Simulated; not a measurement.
Electronic density of states of amorphous zirconia (Zr$_{40}$O$_{80}$), density 5.33 g/cm³, on a 2×2×2 Γ-centred mesh with a Gaussian width of 0.1 eV; energies count from the Fermi level, whose place inside the gap is arbitrary. Cell and mesh are small, so fine structure isn't converged. All values below come from PBE, scalar-relativistic without spin-orbit coupling (plane waves to 420 eV, PAW). Sampling: a 2×2×2 Γ-centred mesh; Fermi-Dirac width 0.02 eV; no spin polarisation. At PBE the levels at the filled edge of the gap are localised (band-tail or defect states), and the nearest spread-out levels lie 3.6 eV apart at the zone centre.

It comes from a melt-quench run on a machine-learned potential (CHGNet), relaxed afterwards by DFT. O atoms were pushed apart under 1.9 Å during the dynamics, to hinder bonds among them. The hot cell started wider than the set density and was brought back towards it in steps. It is the lowest in DFT energy of 4 quenches. It is a model cell: composition and starting density were chosen by hand, and all elements were melted together. No dispersion term was used. Its density started from a set value of 5.33 and ended at 5.33 g/cm³. Cooling (nominally 240 K/ps over its main leg) ran many orders faster than in experiment, which tends to leave more defects and strain. A cell of this size samples the disorder only roughly. The volume was held where the preparation left it and the shape relaxed, at a PBE pressure of 0.1 GPa.

```csv
E - EF (eV),states/(eV atom)
-12.00,0.00
-11.90,0.00
-11.80,0.00
-11.70,0.00
-11.60,0.00
-11.50,0.00
-11.40,0.00
-11.30,0.00
-11.20,0.00
-11.10,0.00
-11.00,0.00
-10.90,0.00
-10.80,0.00
-10.70,0.00
-10.60,0.00
-10.50,0.00
-10.40,0.00
-10.30,0.00
-10.20,0.00
-10.10,0.00
-10.00,0.00
-9.90,0.00
-9.80,0.00
-9.70,0.00
-9.60,0.00
-9.50,0.00
-9.40,0.00
-9.30,0.00
-9.20,0.00
-9.10,0.00
-9.00,0.00
-8.90,0.00
-8.80,0.00
-8.70,0.00
-8.60,0.00
-8.50,0.00
-8.40,0.00
-8.30,0.00
-8.20,0.00
-8.10,0.00
-8.00,0.00
-7.90,0.00
-7.80,0.00
-7.70,0.00
-7.60,0.00
-7.50,0.00
-7.40,0.00
-7.30,0.00
-7.20,0.00
-7.10,0.00
-7.00,0.00
-6.90,0.00
-6.80,0.02
-6.70,0.14
-6.60,0.33
-6.50,0.44
-6.40,0.54
-6.30,0.65
-6.20,0.76
-6.10,0.82
-6.00,0.87
-5.90,0.89
-5.80,0.90
-5.70,0.92
-5.60,0.93
-5.50,0.92
-5.40,0.94
-5.30,0.91
-5.20,0.87
-5.10,0.85
-5.00,0.84
-4.90,0.85
-4.80,0.82
-4.70,0.85
-4.60,0.83
-4.50,0.81
-4.40,0.81
-4.30,0.85
-4.20,0.86
-4.10,0.88
-4.00,0.91
-3.90,0.93
-3.80,0.93
-3.70,0.92
-3.60,0.92
-3.50,0.92
-3.40,0.94
-3.30,0.95
-3.20,0.98
-3.10,0.99
-3.00,0.99
-2.90,0.98
-2.80,0.98
-2.70,0.97
-2.60,0.92
-2.50,0.90
-2.40,0.83
-2.30,0.75
-2.20,0.67
-2.10,0.54
-2.00,0.38
-1.90,0.20
-1.80,0.17
-1.70,0.12
-1.60,0.09
-1.50,0.02
-1.40,0.00
-1.30,0.00
-1.20,0.00
-1.10,0.00
-1.00,0.00
-0.90,0.00
-0.80,0.00
-0.70,0.00
-0.60,0.00
-0.50,0.00
-0.40,0.00
-0.30,0.00
-0.20,0.00
-0.10,0.00
0.00,0.00
0.10,0.00
0.20,0.00
0.30,0.00
0.40,0.00
0.50,0.00
0.60,0.00
0.70,0.00
0.80,0.00
0.90,0.00
1.00,0.00
1.10,0.00
1.20,0.00
1.30,0.00
1.40,0.00
1.50,0.02
1.60,0.10
1.70,0.15
1.80,0.23
1.90,0.37
2.00,0.50
2.10,0.55
2.20,0.58
2.30,0.64
2.40,0.68
2.50,0.71
2.60,0.71
2.70,0.77
2.80,0.83
2.90,0.80
3.00,0.81
3.10,0.81
3.20,0.81
```

The level gap on this mesh is 3.22 eV; the broadening fills part of it in the curve.
